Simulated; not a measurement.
Base system: YN in the rock salt structure (space group Fm-3m, No. 225; a = 4.906 Å). Axes: x, y, z lie along the cube axes.

The values are results of PBE (PAW; 420 eV plane waves; no spin-orbit coupling), earlier PAW set, not measurements.

A first run, uniaxial strain ε_zz = −1.10 %, gives secant values C11 ≈ 340 GPa and C12 ≈ 84 GPa from its stress. A second run applies isotropic strain −0.84 %.

Task: What does linear elasticity predict for the bulk modulus −ΔP/(ΔV/V₀) in the second run, and what does the run give?

Result: Linear elasticity: (C11 + 2 C12)/3 = 170 GPa. The run gives 170 GPa; any difference comes from nonlinear terms at these strains and numerical noise.

No phonon test of stability was made.
